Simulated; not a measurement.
YNbN3: pressure series

Base system: YNbN3 (hypothetical crystal, made by putting these elements on the sites of a known structure type; space group R3c, No. 161; a = 5.631 Å, c = 14.307 Å (hexagonal axes); run with a net moment of 1.85 μB per 10-atom primitive cell, almost none of it on Y or Nb).

Cell and atoms are relaxed at each pressure.

Method: plane-wave PAW DFT at the PBE level (unnamed code 420 eV), no spin-orbit coupling.

```
P (GPa)  V (Å³/atom)
-------  -----------
-1.00         13.186
0.30          13.072
0.69          13.035
1.50          12.967
3.00          12.845
5.00          12.692
7.50          12.513
10.00         12.347
```

A third-order Birch–Murnaghan fit to these points gives V₀ = 13.10 Å³/atom, B₀ = 148 GPa and B₀′ = 4.7. At pressure 10 GPa the volume is 94.3 % of V₀.

The magnetic state is the one reached from the starting moments; the lowest order can differ, and small cells can't hold many antiferromagnetic ones. Load acts through the strain it causes; cell and atoms are relaxed under it. Whether these cells are dynamically stable was not tested. No other phases were tried under pressure.
